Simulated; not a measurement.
## Response to strain in PbSe

Base system: PbSe in the rock salt structure (space group Fm-3m, No. 225; a = 6.178 Å). Axes: x, y, z lie along the cube axes.

Strains are applied to the cell and any free atomic positions relax; under biaxial strain the out-of-plane vector relaxes too.

Levels (PAW, earlier PAW set): r2SCAN (500 eV, no spin-orbit coupling); HSE06 (420 eV, scalar-relativistic without spin-orbit coupling).

Band gaps by level, all at the geometries relaxed with r2SCAN:

```json
[
 {"case": "base", "r2SCAN": "0.67 eV", "HSE06": "0.80 eV"},
 {"case": "biaxial strain +0.55 %, plane normal [001], relaxed out of plane", "r2SCAN": "0.70 eV", "HSE06": "0.83 eV"},
 {"case": "biaxial strain +4.69 %, plane normal [111], relaxed out of plane", "r2SCAN": "0.24 eV", "HSE06": "0.38 eV"}
]
```

Single points use the geometry relaxed with r2SCAN. The hybrid gap comes from the SCF mesh plus the semilocal run's edge points and a few special points and is an upper bound. With Pb present, leaving out spin-orbit coupling can change the band edges. Whether these cells are dynamically stable was not tested. The zero or small gap of PbSe under biaxial strain +4.69 %, plane normal [111], relaxed out of plane can change with the level of theory.
